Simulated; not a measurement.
zinc blende InP, (001) cell, strained to GaP -2.0% (held in plane at the lattice of GaP strained by -2 %): strain -9.44 and -9.44 % in plane, +9.52 % along the normal after relaxing.

```xyz
4
Lattice="3.8160 0.0000 0.0000 0.0000 3.8160 0.0000 0.0000 0.0000 6.5264" Properties=species:S:1:pos:R:3 pbc="T T T"
In     0.0000     0.0000     0.0000
P      1.9080     0.0000     1.6316
In     1.9080     1.9080     3.2632
P      0.0000     1.9080     4.8948
```

Methods: PBE (plane waves to 420 eV, PAW); r2SCAN (plane waves to 500 eV, PAW); PBE with spin-orbit coupling (plane waves to 420 eV, PAW); HSE06 (plane waves to 420 eV, PAW); HSE06 with spin-orbit coupling (plane waves to 420 eV, PAW). Geometries and values that name no level are of the first. Values not marked SOC have no spin–orbit coupling; PBE gaps are too small against experiment. Its k-point mesh 8×8×5, Fermi–Dirac width 0.01 eV. HSE06 ran on meshes of its own (5×5×3); its edges and gaps are taken over the mesh and over extra points off it, mostly where PBE has its edges.

All levels ran on one geometry.

```csv
level,mesh,gap (eV),valence edge over the mean potential (eV),conduction edge (eV)
PBE,8×8×5,0.37,4.62,4.99
r2SCAN,8×8×5,0.81,4.47,5.28
HSE06,5×5×3,1.14,4.23,5.37
PBE+SOC,8×8×5,0.35,4.64,4.99
HSE06+SOC,5×5×3,1.11,4.25,5.37
```
